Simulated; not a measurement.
**What Se on a Ga site (antisite) does to GaSe**

Consider a 16-atom supercell of GaSe in the beta-GaS type structure (space group P6_3/mmc, No. 194; a = 3.754 Å, c = 16.118 Å; layered, stacked along the Cartesian z axis) at its relaxed geometry.

Now apply this change: a neutral Se on a Ga site (antisite), atoms relaxed at fixed cell, starting from a slightly rattled geometry.

Level of theory: r2SCAN+rVV10 (PAW, spin-orbit coupling left out). k-mesh 4×6×2 (Γ-centred); smearing 0.01 eV (Fermi–Dirac).

The pressure goes from zero to 0.9 GPa and the largest displacement of a host atom from its site in the perfect cell amounts to 0.92 Å.

Final structure:

```yaml
crystal:
  lattice:
    - [5.63037, -3.25069, 0.00000]
    - [1.87679, 3.25069, 0.00000]
    - [0.00000, 0.00000, 16.11790]
  atoms:
    - { symbol: Se, position: [0.89642, 0.58319, 0.20425] }
    - { symbol: Ga, position: [0.34913, 0.98606, 0.16702] }
    - { symbol: Ga, position: [0.15035, 0.48716, 0.67143] }
    - { symbol: Ga, position: [0.65349, 0.98836, 0.67155] }
    - { symbol: Ga, position: [0.15216, 0.48384, 0.82148] }
    - { symbol: Ga, position: [0.65727, 0.98411, 0.82236] }
    - { symbol: Ga, position: [0.79535, 0.57013, 0.34524] }
    - { symbol: Ga, position: [0.29868, 0.01484, 0.31762] }
    - { symbol: Se, position: [0.81835, 0.48898, 0.59880] }
    - { symbol: Se, position: [0.31863, 0.98689, 0.60053] }
    - { symbol: Se, position: [0.28290, 0.48135, 0.07775] }
    - { symbol: Se, position: [0.70385, 0.92383, 0.11292] }
    - { symbol: Se, position: [0.14550, 0.51606, 0.39748] }
    - { symbol: Se, position: [0.61824, 0.06394, 0.40592] }
    - { symbol: Se, position: [0.82159, 0.48344, 0.89521] }
    - { symbol: Se, position: [0.32119, 0.98386, 0.89104] }
```

Other magnetic orders, which the real material may have, were not ruled out. In so small a cell the defect repeats every few ångströms: this is an ordered compound, not a dilute defect. Starting moments died away, wholly or in part, for Se on a Ga site (antisite); another magnetic solution may exist. The defect cell is spin-polarised and ends with 1.0 μB.
